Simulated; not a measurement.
# Response to strain in TiAl

Consider TiAl (space group P4/mmm, No. 123; a = 2.824 Å, c = 4.075 Å; relaxed with 0.1 eV smearing). Axes: x, y, z lie along a, b, c of the conventional cell.

Strains are applied to the cell and any free atomic positions relax; under biaxial strain the out-of-plane vector relaxes too; under stress the whole cell relaxes.

The values are results of PBE (plane waves to 420 eV, PAW, scalar-relativistic without spin-orbit coupling), earlier PAW set, not measurements.

Notes on the quantities. pressure: mean of the normal stresses, compression positive.

```csv
case,volume per atom,pressure
base,16.25 Å³,0.0 GPa
"biaxial strain −4.26 %, plane normal [001], relaxed out of plane",15.52 Å³,5.7 GPa
"biaxial strain −3.22 %, plane normal [001], relaxed out of plane",15.70 Å³,4.2 GPa
"biaxial strain −3.08 %, plane normal [001], relaxed out of plane",15.72 Å³,4.0 GPa
"biaxial strain −1.83 %, plane normal [001], relaxed out of plane",15.94 Å³,2.2 GPa
"biaxial strain −0.52 %, plane normal [001], relaxed out of plane",16.16 Å³,0.6 GPa
"biaxial strain +1.05 %, plane normal [001], relaxed out of plane",16.41 Å³,-1.1 GPa
uniaxial strain ε_yy = +3.58 %,16.83 Å³,-3.6 GPa
uniaxial strain ε_zz = +5.83 %,17.19 Å³,-5.7 GPa
"uniaxial stress, 8 GPa tension along z",16.67 Å³,–
```

Stability under load was not tested beyond the relaxation. All final runs are without spin polarisation.

The program is a code for electronic structure.
